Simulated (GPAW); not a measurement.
**Convergence study of the plane-wave cutoff for Ge (R-3m, 2 atoms in the cell)**

```
CELL_PARAMETERS angstrom
      0.00000     2.84314     2.84314
      2.84314     0.00000     2.84314
      2.84314     2.84314     0.00000
ATOMIC_POSITIONS crystal
  Ge 0.00508 0.00508 0.00508
  Ge 0.25000 0.25000 0.25000
```

Computed with PBE, GPAW PAW datasets PBE (gpaw-data 1.0.1) (plane waves; GPAW).

Base settings: mode = pw; ecut = 550 eV; xc = PBE; kpts = 3 3 3; mesh shift (steps) = 0 0 0; occupations.name = fermi-dirac; occupations.width = 0.01 eV; nbands = -8; convergence.density = 1e-05 e/electron; convergence.bands = -6.

Moved along: nbands, convergence.bands.

The second cell is the first with its lattice scaled by 0.98.

The mesh stays at the base's, so the ladder's end is converged at best in this setting alone.

Only quantities that move along the ladder and can be compared are tabulated.

The count of work is k-points × plane waves × bands × iterations; it is no time. 

The starting cell has typed, rounded lattice constants, without a prior relaxation at this level. Its lattice was rescaled by up to half a per cent. One atom was moved a little off its site on purpose. In the base run, with a pressure of about 6 GPa the cell is away from its equilibrium volume at this level. Without a gap this mesh is coarse (it stands for a supercell whose shortest vector is 12 Å).

| ecut | free energy less the last step's (meV/atom) | energy of the compressed cell less the first (meV/atom) | pressure (GPa) | largest difference of a force vector from the last step's (eV/Å) | count of work / last |
|---|---|---|---|---|---|
| 190 eV | 21.02 | 63.42 | 6.19 | 0.011 | 0.066 |
| 220 eV | 17.00 | 60.82 | 5.95 | 0.002 | 0.084 |
| 250 eV | 8.79 | 62.38 | 5.95 | 0.002 | 0.074 |
| 275 eV | 6.44 | 60.03 | 6.00 | 0.001 | 0.082 |
| 300 eV | 5.41 | 60.66 | 6.08 | 0.000 | 0.092 |
| 330 eV | 6.01 | 60.13 | 6.09 | 0.001 | 0.13 |
| 385 eV | 5.53 | 59.93 | 6.02 | 0.000 | 0.15 |
| 440 eV | 4.10 | 59.93 | 6.01 | 0.000 | 0.18 |
| 495 eV | 3.29 | 59.84 | 6.03 | 0.001 | 0.29 |
| 550 eV | 2.80 | 59.76 | 6.02 | 0.000 | 0.21 |
| 605 eV | 2.27 | 59.73 | 6.01 | 0.000 | 0.38 |
| 660 eV | 1.68 | 59.79 | 6.01 | 0.000 | 0.30 |
| 740 eV | 1.06 | 59.80 | 6.02 | 0.000 | 0.35 |
| 825 eV | 0.52 | 59.80 | 6.02 | 0.000 | 0.47 |
| 960 eV | 0.14 | 59.77 | 6.03 | 0.000 | 0.79 |
| 1100 eV | 0.02 | 59.77 | 6.04 | 0.000 | 0.64 |
| 1320 eV | 0.00 | 59.76 | 6.04 | 0.000 | 1.0 |

Coarsest ecut that holds the pressure within 0.1 GPa of the last step, with all finer ones: 220 eV, at 0.084 of the last step's count of work; the step before is off by 0.15 GPa.

Coarsest ecut that holds the forces within 0.01 eV/Å of the last step, with all finer ones: 220 eV, at 0.084 of the last step's count of work; the step before is off by 0.011 eV/Å.

Coarsest ecut that holds the free energy within 2 meV/atom of the last step, with all finer ones: 660 eV, at 0.30 of the last step's count of work; the step before is off by 2.3 meV/atom.

The energy difference between the two cells stays within 1 meV/atom of the last step's from 275 eV on, the total only from 825 eV on: much of the error is common to both cells and cancels.

Two neighbours can agree and both be off: 300 eV and 330 eV differ by 0.60 meV/atom in the free energy, yet lie about 6.0 meV/atom from the last step.
